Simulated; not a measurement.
```
CELL_PARAMETERS angstrom
      4.01929     0.00000     0.00000
      0.00000     4.01929     0.00000
      0.00000     0.00000    31.11140
ATOMIC_POSITIONS crystal
  Ba 0.00000 0.00000 0.00127
  O  0.50000 0.50000 0.00051
  Ti 0.50000 0.50000 0.06559
  O  0.50000 0.00000 0.06532
  O  0.00000 0.50000 0.06532
  Ba 0.00000 0.00000 0.13013
  O  0.50000 0.50000 0.13003
  Ti 0.50000 0.50000 0.19461
  O  0.50000 0.00000 0.19463
  O  0.00000 0.50000 0.19463
  Ba 0.00000 0.00000 0.25918
  O  0.50000 0.50000 0.25924
  Ti 0.50000 0.50000 0.32379
  O  0.50000 0.00000 0.32392
  O  0.00000 0.50000 0.32392
  Ba 0.00000 0.00000 0.38830
  O  0.50000 0.50000 0.38838
  Ti 0.50000 0.50000 0.45290
  O  0.50000 0.00000 0.45413
  O  0.00000 0.50000 0.45413
  Sr 0.00000 0.00000 0.51460
  O  0.50000 0.50000 0.51559
  V  0.50000 0.50000 0.57600
  O  0.50000 0.00000 0.57610
  O  0.00000 0.50000 0.57610
  Sr 0.00000 0.00000 0.63597
  O  0.50000 0.50000 0.63626
  V  0.50000 0.50000 0.69654
  O  0.50000 0.00000 0.69656
  O  0.00000 0.50000 0.69656
  Sr 0.00000 0.00000 0.75707
  O  0.50000 0.50000 0.75702
  V  0.50000 0.50000 0.81759
  O  0.50000 0.00000 0.81741
  O  0.00000 0.50000 0.81741
  Sr 0.00000 0.00000 0.87801
  O  0.50000 0.50000 0.87771
  V  0.50000 0.50000 0.93801
  O  0.50000 0.00000 0.93706
  O  0.00000 0.50000 0.93706
```

These are PBE (plane waves to 420 eV, PAW) values and carry that method's errors. Scalar-relativistic, without spin–orbit coupling; the runs are not spin-polarised. Its k-point mesh 9×9×2, Fermi–Dirac width 0.05 eV.

This cell holds two materials in layers. Name them, and give its band alignment.

A (001) superlattice of 4 unit cells of BaTiO3 and 4 of SrVO3 (both in the cubic perovskite type), in-plane lattice that of BaTiO3; the cell holds Ba4O24Ti4Sr4V4 (BaTiO3 held in this type, which need not be the stable form; untilted, as the cell's symmetry holds it, where a distortion can lie lower; ending in P4mm with a mean c/a of 0.97, so no longer cubic). SrVO3 is a metal, and barriers are from its Fermi level to the edges of the other layer.
```
Item                                                                                      Value
------------------------------------------------------------------------  ---------------------
strain of bulk SrVO3 held on this lattice, in plane and along the normal  +4.17 %, then -2.70 %
hole barrier (PBE)                                                                      1.65 eV
electron barrier (PBE)                                                                  0.13 eV
```
